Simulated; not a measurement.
Consider BaS in the rock salt structure (space group Fm-3m, No. 225).

```
BaS
1.0
    0.00000     3.21440     3.21440
    3.21440     0.00000     3.21440
    3.21440     3.21440     0.00000
Ba S
1 1
Direct
  0.00000   0.00000   0.00000
  0.50000   0.50000   0.50000
```

Cartesian axes are those of the cell as printed.

Level of theory: DFT with PBE, PAW potentials and a 420 eV plane-wave cutoff, without spin-orbit coupling.

Base values:

The valley order comes out as X along ⟨100⟩ 2.23 eV; Γ 3.59 eV and the volume per atom comes out as 33.21 Å³.

It is then changed as follows: biaxial strain +0.42 %, plane normal [111], relaxed out of plane (Cartesian); in-plane vectors clamped, the third vector and the atoms free.

Task: Estimate the effect on the valley order.

Result: The valley order (the lowest conduction-band minima on the path, energy above the VBM, named in the base's zone) goes from X along ⟨100⟩ 2.23 eV; Γ 3.59 eV to X along [001] 2.23 eV; Γ 3.55 eV.

Task: How does this affect the in-plane stress?

Result: The mean in-plane stress (compression positive) is -0.3 GPa.

Task: How does this affect the volume per atom?

Result: The volume per atom goes up by 0.15 Å³, from 33.21 Å³ to 33.36 Å³.

The levels and masses belong to the bands next to the band gap. No phonon test of stability was made.
